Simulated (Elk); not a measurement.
# Short convergence ladders for HfN (I4mm, 2 atoms in the cell)

```
CELL_PARAMETERS angstrom
      0.00000     2.24870     2.24870
      2.24870     0.00000     2.24870
      2.24870     2.24870     0.00000
ATOMIC_POSITIONS crystal
  Hf 0.01112 0.01112 0.98888
  N  0.50000 0.50000 0.50000
```

Base method: PBEsol, all-electron FP-LAPW, Elk's shipped species files, default APW+lo basis run with Elk.

Base settings: xctype = 22; rgkmax = 7; stype = 3; swidth = 0.00367493 Ha; ngridk = 6 6 6; rmtscf = 0.84.

**The k-point mesh**

The second cell is the first with its lattice scaled by 0.98.

Only quantities that move along the ladder and can be compared are tabulated.

```tsv
ngridk	free energy less the last step's (meV/atom)	energy of the compressed cell less the first (meV/atom)
2 2 2	48.42	44.56
4 4 4	-2.62	46.65
6 6 6	-22.20	48.04
7 7 7	1.11	52.51
8 8 8	0.00	51.46
```

Coarsest ngridk that holds the energy of the compressed cell less the first within 2 meV/atom: not settled: the last two steps still differ by 1.0 meV/atom, over half the tolerance, so the ladder does not show it.

Coarsest ngridk that holds the free energy within 5 meV/atom of the last step, with all finer ones: 7 7 7; the step before is off by 22 meV/atom.

**The k-point mesh at a smearing width of 0.02 eV**

In this ladder: swidth = 0.000734986 Ha.

Only quantities that move along the ladder and can be compared are tabulated.

```csv
ngridk,free energy less the last step's (meV/atom)
5 5 5,-10.53
6 6 6,-18.86
8 8 8,8.00
9 9 9,-4.96
14 14 14,0.00
```

Coarsest ngridk that holds the free energy within 2 meV/atom: not settled: the last two steps still differ by 5.0 meV/atom, over half the tolerance, so the ladder does not show it.

**The k-point mesh at a smearing width of 0.3 eV**

In this ladder: swidth = 0.0110248 Ha.

Only quantities that move along the ladder and can be compared are tabulated.

| ngridk | free energy less the last step's (meV/atom) |
|---|---|
| 5 5 5 | -17.65 |
| 8 8 8 | 2.21 |
| 9 9 9 | -1.78 |
| 14 14 14 | 0.00 |

Coarsest ngridk that holds the free energy within 5 meV/atom of the last step, with all finer ones: 8 8 8; the step before is off by 18 meV/atom.

On the base run: the starting cell has typed, rounded lattice constants, without a prior relaxation at this level. Its lattice was rescaled by up to half a per cent. One atom was moved a little off its site on purpose. Values depend on the basis (sphere radii, cutoffs, local orbitals), which need not be converged.
